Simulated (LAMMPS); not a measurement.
One boundary with several potentials: a symmetric tilt boundary about [1-10] in Al (fcc), boundary plane (116) of one grain on (-1-16) of the other, Σ19.

Potentials compared:
- EAM-type AlCu.eam.alloy: classical force field (static), pair style eam/alloy, file AlCu.eam.alloy (LAMMPS); Cai and Ye, Phys Rev B, 54, 8398-8410 (1996)
- EAM-type AlFe_mm.eam.fs: classical force field (static), pair style eam/fs, file AlFe_mm.eam.fs (LAMMPS); Mendelev, Srolovitz, Ackland and Han, J Mater Res 20, 208-218 (2005)
- EAM-type Al_jnp.eam: classical force field (static), pair style eam, file Al_jnp.eam (LAMMPS); Jacobsen, Norskov and Puska, Phys Rev B, 35, 7423 (1987)
- EAM-type Al_mm.eam.fs: classical force field (static), pair style eam/fs, file Al_mm.eam.fs (LAMMPS)
- EAM-type NiAlH_jea.eam.alloy: classical force field (static), pair style eam/alloy, file NiAlH_jea.eam.alloy (LAMMPS); Moody and Baskes, Modell Sim Mater Sci Eng, 3, 289-307 (1995)

```json
[
 {"potential": "EAM-type AlCu.eam.alloy", "energy": "0.332 J/m²", "excess volume": "0.24 Å", "lattice constant": "4.050 Å"},
 {"potential": "EAM-type AlFe_mm.eam.fs", "energy": "0.425 J/m²", "excess volume": "0.42 Å", "lattice constant": "4.033 Å"},
 {"potential": "EAM-type Al_jnp.eam", "energy": "0.455 J/m²", "excess volume": "0.18 Å", "lattice constant": "3.988 Å"},
 {"potential": "EAM-type Al_mm.eam.fs", "energy": "0.464 J/m²", "excess volume": "0.37 Å", "lattice constant": "4.045 Å"},
 {"potential": "EAM-type NiAlH_jea.eam.alloy", "energy": "0.205 J/m²", "excess volume": "0.52 Å", "lattice constant": "4.050 Å"}
]
```

Caution: the potential EAM-type AlFe_mm.eam.fs is made for dilute Fe in Al.

Caution (row EAM-type Al_mm.eam.fs): the lowest energy was reached by under three starts, so a lower structure may have been missed.

Caution: the potential EAM-type NiAlH_jea.eam.alloy is made for Ni, Ni3Al and hydrogen in them.
